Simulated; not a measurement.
An input for Al0.25Ga0.75N (wurtzite type, (10-10) cell of 16 atoms) strained to AlN (held in plane at the lattice of AlN; the alloy is one fixed pattern in a 16-atom cell, repeated, and so ordered):

Input:
```yaml
crystal:
  lattice:
    - [6.260457619, 0.0, 0.0]
    - [0.0, 5.018152866, 0.0]
    - [0.0, 0.0, 5.641294182]
  atoms:
    - { symbol: Ga, position: [0.0, 0.0, 0.0] }
    - { symbol: Al, position: [0.5, 0.0, 0.0] }
    - { symbol: N, position: [0.0, 0.376, 0.0] }
    - { symbol: N, position: [0.5, 0.376, 0.0] }
    - { symbol: Ga, position: [0.25, 0.5, 0.1666667] }
    - { symbol: Ga, position: [0.75, 0.5, 0.1666667] }
    - { symbol: N, position: [0.25, 0.876, 0.1666667] }
    - { symbol: N, position: [0.75, 0.876, 0.1666667] }
    - { symbol: Ga, position: [0.25, 0.0, 0.5] }
    - { symbol: Ga, position: [0.75, 0.0, 0.5] }
    - { symbol: N, position: [0.25, 0.376, 0.5] }
    - { symbol: N, position: [0.75, 0.376, 0.5] }
    - { symbol: Al, position: [0.0, 0.5, 0.6666667] }
    - { symbol: Ga, position: [0.5, 0.5, 0.6666667] }
    - { symbol: N, position: [0.0, 0.876, 0.6666667] }
    - { symbol: N, position: [0.5, 0.876, 0.6666667] }
basis:
  ecutwfc: 420
  ecutrho_ratio: 4
  xc_grid: 2
kpoints:
  mp_grid: { grid: [5, 6, 6] }
hamiltonian:
  xc: pbe
  dispersion: none
  pseudopotentials: { kind: paw }
scf:
  n_extra_bands: 13
  occupations: { method: fermi_dirac, width: 0.01 }
output:
  forces: true
  stress: true
  eigenstates:
    kpoints:
      - [0, 0, 0]
      - [0, 0, 0.5]
      - [0.5, 0.5, 0]
      - [0.5, 0, 0]
      - [0, 0.5, 0]
      - [0, 0, 0.15]
      - [0.0, 0.0, 0.0]
      - [0.0, 0.071429, 0.0]
      - [0.0, 0.142857, 0.0]
      - [0.0, 0.214286, 0.0]
      - [0.0, 0.285714, 0.0]
      - [0.0, 0.357143, 0.0]
      - [0.0, 0.428571, 0.0]
      - [0.0, 0.5, 0.0]
      - [0.0, 0.5, 0.071429]
      - [0.0, 0.5, 0.142857]
      - [0.0, 0.5, 0.214286]
      - [0.0, 0.5, 0.285714]
      - [0.0, 0.5, 0.357143]
      - [0.0, 0.5, 0.428571]
      - [0.0, 0.5, 0.5]
      - [0.0, 0.4375, 0.5]
      - [0.0, 0.375, 0.5]
      - [0.0, 0.3125, 0.5]
      - [0.0, 0.25, 0.5]
      - [0.0, 0.1875, 0.5]
      - [0.0, 0.125, 0.5]
      - [0.0, 0.0625, 0.5]
      - [0.0, 0.0, 0.5]
      - [0.0, 0.0, 0.428571]
      - [0.0, 0.0, 0.357143]
      - [0.0, 0.0, 0.285714]
      - [0.0, 0.0, 0.214286]
      - [0.0, 0.0, 0.142857]
      - [0.0, 0.0, 0.071429]
      - [0.0, 0.0, 0.0]
      - [0.083333, 0.0, 0.0]
      - [0.166667, 0.0, 0.0]
      - [0.25, 0.0, 0.0]
      - [0.333333, 0.0, 0.0]
      - [0.416667, 0.0, 0.0]
      - [0.5, 0.0, 0.0]
      - [0.5, 0.0625, 0.0]
      - [0.5, 0.125, 0.0]
      - [0.5, 0.1875, 0.0]
      - [0.5, 0.25, 0.0]
      - [0.5, 0.3125, 0.0]
      - [0.5, 0.375, 0.0]
      - [0.5, 0.4375, 0.0]
      - [0.5, 0.5, 0.0]
      - [0.5, 0.5, 0.071429]
      - [0.5, 0.5, 0.142857]
      - [0.5, 0.5, 0.214286]
      - [0.5, 0.5, 0.285714]
      - [0.5, 0.5, 0.357143]
      - [0.5, 0.5, 0.428571]
      - [0.5, 0.5, 0.5]
      - [0.5, 0.4375, 0.5]
      - [0.5, 0.375, 0.5]
      - [0.5, 0.3125, 0.5]
      - [0.5, 0.25, 0.5]
      - [0.5, 0.1875, 0.5]
      - [0.5, 0.125, 0.5]
      - [0.5, 0.0625, 0.5]
      - [0.5, 0.0, 0.5]
      - [0.5, 0.0, 0.4375]
      - [0.5, 0.0, 0.375]
      - [0.5, 0.0, 0.3125]
      - [0.5, 0.0, 0.25]
      - [0.5, 0.0, 0.1875]
      - [0.5, 0.0, 0.125]
      - [0.5, 0.0, 0.0625]
      - [0.5, 0.0, 0.0]
      - [0.0, 0.0, 0.5]
      - [0.071429, 0.0, 0.5]
      - [0.142857, 0.0, 0.5]
      - [0.214286, 0.0, 0.5]
      - [0.285714, 0.0, 0.5]
      - [0.357143, 0.0, 0.5]
      - [0.428571, 0.0, 0.5]
      - [0.5, 0.0, 0.5]
      - [0.5, 0.5, 0.0]
      - [0.416667, 0.5, 0.0]
      - [0.333333, 0.5, 0.0]
      - [0.25, 0.5, 0.0]
      - [0.166667, 0.5, 0.0]
      - [0.083333, 0.5, 0.0]
      - [0.0, 0.5, 0.0]
      - [0.0, 0.5, 0.5]
      - [0.071429, 0.5, 0.5]
      - [0.142857, 0.5, 0.5]
      - [0.214286, 0.5, 0.5]
      - [0.285714, 0.5, 0.5]
      - [0.357143, 0.5, 0.5]
      - [0.428571, 0.5, 0.5]
      - [0.5, 0.5, 0.5]
    e_range: [-5.0, 12.0]
    localisation: true
relax:
  f_tol: 0.015
  max_steps: 60
  cell: { fix: [a, b, angles], stress_tol: 0.05 }
```

Level of theory: PBE (plane waves to 420 eV, PAW). Scalar-relativistic, without spin–orbit coupling. Its k-point mesh 5×6×6, Fermi–Dirac width 0.01 eV.

### Question
What does the end of the output print (band table and long remarks left out, numbers rounded to eight decimals)?

### Answer
```
SCF converged after 5 iterations
Free energy (F): -26855.636203 eV
Harris-Foulkes:  -26855.636203 eV  (|F-HF|=1.46e-11)
Internal energy: -26855.636203 eV  (E = F + TS)
E sigma→0 (E₀):  -26855.636203 eV
Fermi energy:    10.553604 eV
--- Per-component energies (eV) ---
  E_band       = -7.781014
  E_kinetic    = 1806.369106
  E_local      = -12983.514907  (includes V_loc(G=0)·N_el)
  E_nonlocal   = 2958.634505
  E_hartree    = 5952.988919
  E_xc         = -977.773648
  E_vxc        = -1022.553962  (∫ρ·V_xc dr)
  E_paw        = -13913.797363  (= ΣΔE_a)
  E_vpaw       = -2672.693981  (= ΣTr[D̂ρ^β])
  E_aug_tail   = 0.000392  (compensation charges beyond the density's cutoff)
  E_ewald      = -9698.543207
  E_smearing   = 0.000000  (= −TS)
  E_closure    = 0.000000  (closes the sum)
  Σ components = -26855.636203   (vs F -26855.636203, Δ=0.00e0)
--- Forces (eV/Å), atoms counted from 1 ---
  atom   1  Ga    0.00000000    -0.00056322     0.00170415
  atom   2  Al     0.00000000    -0.00136903    -0.00011406
  atom   3  N      0.00000000     0.00076008    -0.00119907
  atom   4  N      0.00000000     0.00063952    -0.00136404
  atom   5  Ga     0.00023683     0.00046027     0.00117643
  atom   6  Ga    -0.00023683     0.00046027     0.00117643
  atom   7  N     -0.00005813    -0.00017718    -0.00038658
  atom   8  N      0.00005813    -0.00017718    -0.00038658
  atom   9  Ga    -0.00023683     0.00046027    -0.00117643
  atom  10  Ga     0.00023683     0.00046027    -0.00117643
  atom  11  N      0.00005813    -0.00017718     0.00038658
  atom  12  N     -0.00005813    -0.00017718     0.00038658
  atom  13  Al     0.00000000    -0.00136903     0.00011406
  atom  14  Ga    0.00000000    -0.00056322    -0.00170415
  atom  15  N     0.00000000     0.00063952     0.00136404
  atom  16  N     0.00000000     0.00076008     0.00119907
  max |Σ_I F_I| component: 6.71e-5 eV/Å
--- Stress (GPa, compression-positive) ---
        8.360665       0.000000       0.000000
        0.000000      13.053433       0.000000
        0.000000       0.000000      -0.028758
  P = ⅓ Tr σ = 7.1284 GPa (71.284 kbar)
--- Relaxed structure (5 steps of the walk, 5 accepted, 1 SCFs on fresh bases) ---
  F+E_penalty+E_count = -26855.63620332 eV   max|allowed force component| = 1.704e-3 eV/Å   (the final SCF, on the basis selected at the relaxed cell)
  cell:  # Å, volume = 176.7824 Å³
    - [6.26045762, 0.0, 0.0]
    - [0.0, 5.01815287, 0.0]
    - [0.0, 0.0, 5.62715807]
  atoms:
    - { symbol: Ga, position: [0.0, -0.00369489, -0.00311646] }
    - { symbol: Al, position: [0.5, -0.00372055, 5.37918482e-5] }
    - { symbol: N, position: [0.0, 0.38332914, -0.01256538] }
    - { symbol: N, position: [0.5, 0.36940544, -0.00184055] }
    - { symbol: Ga, position: [0.24965872, 0.49619140, 0.16725695] }
    - { symbol: Ga, position: [0.75034128, 0.49619140, 0.16725695] }
    - { symbol: N, position: [0.25572726, 0.88314902, 0.16676504] }
    - { symbol: N, position: [0.74427274, 0.88314902, 0.16676504] }
    - { symbol: Ga, position: [0.25034128, -0.00380860, 0.49940975] }
    - { symbol: Ga, position: [0.74965872, -0.00380860, 0.49940975] }
    - { symbol: N, position: [0.24427274, 0.38314902, 0.49990166] }
    - { symbol: N, position: [0.75572726, 0.38314902, 0.49990166] }
    - { symbol: Al, position: [0.0, 0.49627945, 0.66661291] }
    - { symbol: Ga, position: [0.5, 0.49630511, 0.66978316] }
    - { symbol: N, position: [0.0, 0.86940544, 0.66850725] }
    - { symbol: N, position: [0.5, 0.88332914, 0.67923208] }
```

Cost: roughly 7 core-minutes.
